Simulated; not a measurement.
Take InPd in the CsCl type structure (space group Pm-3m, No. 221; a = 3.3063 Å; relaxed with 0.1 eV smearing) as the base. Axes: x, y, z lie along the cube axes.

Method: PBE, no spin-orbit coupling.

Now apply this change: tensor shear ε_xy = −1.33 % (engineering shear γ = -0.0266); the atoms relax in the strained cell.

Predict the stress tensor and what it implies for the stiffness.

Stress of the strained cell less that of the base (GPa, compression positive):
```
    0.1     1.1     0.0
    1.1     0.1     0.0
    0.0     0.0     0.1
```

Then −Δσ/γ with γ = 2ε = -0.0266 gives secant stiffness values (nonlinear terms included at this strain): C66 ≈ 43 GPa.

Whether these cells are dynamically stable was not tested. The final runs are not spin-polarised.
